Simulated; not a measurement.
# YN: biaxial strain +1.24 %, plane normal [110], relaxed out of plane

Take YN in the rock salt structure (space group Fm-3m, No. 225; a = 4.8957 Å) as the base. Axes: x, y, z lie along the cube axes.

Perturbation: biaxial strain +1.24 %, plane normal [110], relaxed out of plane (Cartesian); in-plane vectors clamped, the third vector and the atoms free.

Computed with DFT with r2SCAN, PAW potentials and a 500 eV plane-wave cutoff, no spin-orbit coupling. Settings: 12×12×12 k-points, 0.05 eV Fermi–Dirac smearing.

```tsv
quantity	base	changed	shift
space group	Fm-3m (No. 225)	Immm (No. 71)	–
shortest interatomic distance	2.448 Å	2.456 Å	+0.008 Å
energy relative to the base (free energy F)	0 meV/atom	+5.3 meV/atom	+5.3 meV/atom
pressure (mean of the normal stresses, compression positive)	0.00 GPa	-3.06 GPa	-3.06 GPa
band gap	0.58 eV	0.55 eV	-0.03 eV
gap character	–	indirect, Γ → T	–
electron mass	1.3 mₑ along k, 0.15 mₑ across (at X)	1.3 mₑ along k, 0.15 mₑ across (at T)	–
valence-band top at Γ (three highest levels, from the VBM)	0.00, 0.00, 0.00 eV	0.00, -0.08, -0.08 eV	–
out-of-plane strain	–	-0.57 %	–
ratio −ε⊥/ε∥	–	0.46	–
```

A biaxial case was relaxed in a doubled cell and then solved in the primitive one. Masses are band curvatures over ±0.01 Å⁻¹ around the edge. Along k means along the line from Γ to the band edge. Stability against distortions was not tested. Labels are those of the standard path for the cell's own space group.
